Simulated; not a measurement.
The (111) surface of ScAl3 in its 1x1 cell (cut with top plane 3 Al + Sc, bottom plane 3 Al + Sc), outermost plane spacing 2.37 Å in the ideal cut

The numbers are results of PBE (plane waves to 420 eV, PAW), not measurements.

Set-up: 12 atoms, Al9Sc3, 4.7 Å thick at the start (thin: gaps and levels are the slab's own); mesh 8x8x1; 0.1 eV smearing; dipole correction on; all atoms relaxed; start symmetry kept, larger cells not searched; no spin, no spin-orbit, no U.

```
Quantity                                                      Value
-----------------------------------  ------------------------------
surface energy (mean of both faces)                       1.26 J/m²
surface energy before relaxation                          1.30 J/m²
work function of the top face                               4.21 eV
energy released by relaxation                               0.15 eV
cost                                 around 80 core-seconds (rough)
```
